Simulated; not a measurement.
rock salt MgS, (001) cell, strained to KF (held in plane at the lattice of KF): strain +3.63 and +3.63 % in plane, -2.04 % along the normal after relaxing.

```
CELL_PARAMETERS angstrom
      3.83252     0.00000     0.00000
      0.00000     3.83252     0.00000
      0.00000     0.00000     5.12341
ATOMIC_POSITIONS crystal
  Mg 0.00000 0.00000 0.00000
  S  0.50000 0.50000 0.00000
  Mg 0.50000 0.50000 0.50000
  S  0.00000 0.00000 0.50000
```

Values marked by level come from PBE (plane waves to 420 eV, PAW); r2SCAN (plane waves to 500 eV, PAW); HSE06 (plane waves to 420 eV, PAW). Geometries and values that name no level are of the first. Spin–orbit coupling is left out; PBE gaps are too small against experiment. Its k-point mesh 8×8×6, Fermi–Dirac width 0.01 eV. HSE06 ran on meshes of its own (5×5×4); its edges and gaps are taken over the mesh and over extra points off it, mostly where PBE has its edges.

All levels ran on one geometry.

```tsv
level	mesh	gap (eV)	valence edge over the mean potential (eV)	conduction edge (eV)
PBE	8×8×6	2.43	3.08	5.52
r2SCAN	8×8×6	3.09	2.86	5.95
HSE06	5×5×4	3.42	2.43	5.85
```
